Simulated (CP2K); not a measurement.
**Refining one setting for a sheet of ZrSe₂ (3 atoms in the cell)**

```yaml
crystal:
  lattice:
    - [3.81260, 0.00000, 0.00000]
    - [-1.90630, 3.30181, 0.00000]
    - [0.00000, 0.00000, 17.09987]
  atoms:
    - { symbol: Zr, position: [0.98777, 0.98025, 0.49824] }
    - { symbol: Se, position: [0.34786, 0.66934, 0.59238] }
    - { symbol: Se, position: [0.66437, 0.35041, 0.40938] }
```

Level of theory: PBE, GPW, DZVP-MOLOPT-SR-GTH basis, GTH-PBE potentials (GTH_POTENTIALS) run with CP2K.

The starting cell was generated: these elements placed on a structure prototype, without a prior relaxation; it need not be a known phase or ordering of this composition. Its atoms were displaced at random. Values carry the incompleteness of an atom-centred basis.

Held fixed: REL_CUTOFF = 50 Ry; SMEAR/METHOD = FERMI_DIRAC; ELECTRONIC_TEMPERATURE = 1160.45 K; KPOINTS/SCHEME = MONKHORST-PACK 7 7 1; XC_FUNCTIONAL = PBE; Zr/BASIS_SET = DZVP-MOLOPT-SR-GTH-q12; Zr/POTENTIAL = GTH-PBE-q12; Se/BASIS_SET = DZVP-MOLOPT-SR-GTH-q6; Se/POTENTIAL = GTH-PBE-q6; METHOD = GPW; EPS_DEFAULT = 1e-11; NGRIDS = 5; SCF_GUESS = ATOMIC; EPS_SCF = 1e-06; MAX_SCF = 100; ADDED_MOS = 5; MIXING/METHOD = BROYDEN_MIXING; MIXING/ALPHA = 0.2; MIXING/NBUFFER = 8.

ΔF is the free energy per atom less that of the last row (1000 Ry).

| CUTOFF | ΔF (meV/atom) | largest force (eV/Å) | gap on the mesh (eV) | iterations |
|---|---|---|---|---|
| 200 Ry | 0.00 | 0.781 | 0.664 | 24 |
| 250 Ry | 0.01 | 0.763 | 0.664 | 26 |
| 300 Ry | 0.01 | 0.763 | 0.664 | 26 |
| 350 Ry | 0.00 | 0.765 | 0.664 | 24 |
| 400 Ry | 0.00 | 0.764 | 0.664 | 24 |
| 450 Ry | 0.00 | 0.764 | 0.664 | 27 |
| 500 Ry | 0.00 | 0.764 | 0.664 | 28 |
| 580 Ry | 0.00 | 0.764 | 0.664 | 28 |
| 650 Ry | 0.00 | 0.764 | 0.664 | 27 |
| 750 Ry | 0.00 | 0.764 | 0.664 | 26 |
| 880 Ry | 0.00 | 0.764 | 0.664 | 26 |
| 1000 Ry | 0.00 | 0.764 | 0.664 | 24 |

Largest force within 0.01 eV/Å of the last row: from CUTOFF = 250 Ry on; the one before it is off by 0.017 eV/Å. The value it settles on is 0.764 eV/Å at this level of theory and with the other settings as held.

Gap on the mesh within 0.05 eV of the last row: from CUTOFF = 200 Ry on, the coarsest one. The value it settles on is 0.66 eV at this level of theory and with the other settings as held.

The gap is read on the k-point mesh of the run and can differ from the gap over the whole zone at this level.
